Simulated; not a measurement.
Start of a relaxation of Pt 9R (hch) (a stacking that need not occur in nature):

```yaml
crystal:
  lattice:
    - [2.80865, 0.00000, 0.00000]
    - [-1.40432, 2.43236, 0.00000]
    - [0.00000, 0.00000, 20.63925]
  atoms:
    - { symbol: Pt, position: [0.00000, 0.00000, 0.00000] }
    - { symbol: Pt, position: [0.66667, 0.33333, 0.11111] }
    - { symbol: Pt, position: [0.33333, 0.66667, 0.22222] }
    - { symbol: Pt, position: [0.66667, 0.33333, 0.33333] }
    - { symbol: Pt, position: [0.33333, 0.66667, 0.44444] }
    - { symbol: Pt, position: [0.00000, 0.00000, 0.55556] }
    - { symbol: Pt, position: [0.33333, 0.66667, 0.66667] }
    - { symbol: Pt, position: [0.00000, 0.00000, 0.77778] }
    - { symbol: Pt, position: [0.66667, 0.33333, 0.88889] }
```

All values below come from PBE (plane waves to 420 eV, PAW). Spin–orbit coupling is left out. Its k-point mesh 27×27×5, Fermi–Dirac width 0.1 eV.

Held fixed: nothing of the cell; free forces relaxed under 0.01 eV/Å.

### Question
What does it relax into, and how much energy is released?

### Answer
The energy falls by 0.044 eV, and the end has space group R-3m, which the start had and the run cannot lower.

```yaml
crystal:
  lattice:
    - [2.78449, 0.00000, 0.00000]
    - [-1.39225, 2.41144, 0.00000]
    - [0.00000, 0.00000, 21.08151]
  atoms:
    - { symbol: Pt, position: [0.00000, 0.00000, 0.00048] }
    - { symbol: Pt, position: [0.66667, 0.33333, 0.11111] }
    - { symbol: Pt, position: [0.33333, 0.66667, 0.22174] }
    - { symbol: Pt, position: [0.66667, 0.33333, 0.33382] }
    - { symbol: Pt, position: [0.33333, 0.66667, 0.44444] }
    - { symbol: Pt, position: [0.00000, 0.00000, 0.55507] }
    - { symbol: Pt, position: [0.33333, 0.66667, 0.66715] }
    - { symbol: Pt, position: [0.00000, 0.00000, 0.77778] }
    - { symbol: Pt, position: [0.66667, 0.33333, 0.88841] }
```
